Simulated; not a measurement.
The reference is Mg$_{3}$Sb$_{2}$ (space group P-3m1, No. 164; a = 4.5959 Å, c = 7.2716 Å). Axes: x lies along a and z along c of the hexagonal cell.

It is then changed as follows: uniaxial stress, 2 GPa tension along z, with the cell and atoms free to relax against it.

Levels (PAW): PBE (420 eV, without spin-orbit coupling); PBE+SOC (420 eV, with spin-orbit coupling).

The geometry is relaxed with PBE.

| Quantity | Value |
|---|---|
| PBE band gap | 0.32 eV |
| PBE hole mass | 0.058 mₑ along z, 1.7 mₑ across (at Γ) |
| PBE width of the top valence band | 2.28 eV |

With PBE+SOC at the same geometry, the band gap shrinks by 0.17 eV (0.32 eV → 0.15 eV); the hole mass goes from 0.058 mₑ along z, 1.7 mₑ across (at Γ) to 0.067 mₑ along z, 0.41 mₑ across (at Γ); the width of the top valence band rises by 0.06 eV, from 2.28 eV to 2.34 eV.

Single points use the geometry relaxed with PBE. Differences between runs with and without spin-orbit coupling are approximate. With Sb present, leaving out spin-orbit coupling can change the band edges. Load acts through the strain it causes; cell and atoms are relaxed under it. Masses are band curvatures over ±0.01 Å⁻¹ around the edge. Beyond what the load breaks, stability against distortions was not tested. A zero or small gap of Mg3Sb2 can be the functional's error rather than a property of the material.
